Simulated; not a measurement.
Consider the surface energy of the Cu(100) slab, the mean of its two faces. Reaction: 8 Cu (fcc) → cell A.

Cell A: a slab of Cu (fcc, Fm-3m) cut along (100), 8 atoms, square cell of 2.57 Å (6.6 Å²), symmetry P4/nmm, 12.6 Å thick under 16 Å of vacuum, in-plane vectors held at the crystal's; planes from bottom to top: Cu × 8; all atoms within 0.5 Å of the crystal's sites, so no reconstruction; spin state with PBE: run without spin, k-point mesh 18×18×1.
```
CELL_PARAMETERS angstrom
      2.56607     0.00000     0.00000
      0.00000     2.56607     0.00000
      0.00000     0.00000    28.70141
ATOMIC_POSITIONS crystal
  Cu 0.50000 0.50000 0.28039
  Cu 0.00000 0.00000 0.34164
  Cu 0.50000 0.50000 0.40510
  Cu 0.00000 0.00000 0.46841
  Cu 0.50000 0.50000 0.53159
  Cu 0.00000 0.00000 0.59490
  Cu 0.50000 0.50000 0.65836
  Cu 0.00000 0.00000 0.71961
```

Reference: Cu (fcc, Fm-3m), 1 atom in the cell, a perfect crystal on lattice vectors that match the other cells'; spin state with PBE: run without spin, k-point mesh 18×18×25 on the run's own vectors.

Computed with an electronic-structure code (plane waves, PAW), its PAW set soft_1, cutoff 500 eV. The structures are at rest with PBE, within the held lattices; other levels are single points on them. Neutral cells; Fermi-Dirac smearing of at most 0.10 eV in the solids, energies taken to zero width. The lattices are those relaxed with PBE, so at other levels the solids can be strained. A dispersion term (D3(BJ), or D4 for r2SCAN) was computed beside these levels and is taken off wherever the name lacks it. Static lattices, no vibrational contributions. Cells are local rest points, mostly with their start's symmetry. Values are for these cell sizes.

Q: What value does r2SCAN give?

A: 1.74 J/m², for 8 Cu (fcc) → cell A.

The program is an electronic-structure code.
